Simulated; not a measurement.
**Pressure series in Se**

Start from Se (space group P3_121, No. 152; a = 4.5294 Å, c = 5.0424 Å; made of chains).

Cell and atoms are relaxed at each pressure.

The values are results of an electronic-structure code, PBE, PAW, cutoff 420 eV, no spin-orbit coupling, earlier PAW set, not measurements.

```json
[
 {"case": "base", "smallest direct gap": "1.23 eV", "electron mass": "0.16 mₑ along c, 0.37 mₑ across (at H)", "lattice parameter a": "4.529 Å"},
 {"case": "pressure 0.3 GPa", "smallest direct gap": "1.08 eV", "electron mass": "0.14 mₑ along c, 0.28 mₑ across (at H)", "lattice parameter a": "4.402 Å"},
 {"case": "pressure 0.7 GPa", "smallest direct gap": "0.93 eV", "electron mass": "0.13 mₑ along c, 0.22 mₑ across (at H)", "lattice parameter a": "4.300 Å"},
 {"case": "pressure 1.5 GPa", "smallest direct gap": "0.72 eV", "electron mass": "0.11 mₑ along c, 0.15 mₑ across (at H)", "lattice parameter a": "4.173 Å"},
 {"case": "pressure 3 GPa", "smallest direct gap": "0.48 eV", "electron mass": "0.091 mₑ (at H)", "lattice parameter a": "4.031 Å"},
 {"case": "pressure 5 GPa", "smallest direct gap": "0.29 eV", "electron mass": "0.077 mₑ along c, 0.052 mₑ across (at H)", "lattice parameter a": "3.916 Å"},
 {"case": "pressure 10 GPa", "smallest direct gap": "–", "electron mass": "–", "lattice parameter a": "3.747 Å"}
]
```

From pressure 5 GPa on, the axis ratios lie over 15 % from the base's, so the cell there is far from its starting form. Load acts through the strain it causes; cell and atoms are relaxed under it. Effective masses come from finite differences of ±0.01 Å⁻¹. No phonon test of stability was made. No other phases were tried under pressure. No dispersion term is included, though the crystal is made of layers, chains or molecules, so its spacings can come out too wide. The zero or small gap of Se under pressure 5 GPa and Se under pressure 10 GPa can change with the level of theory.
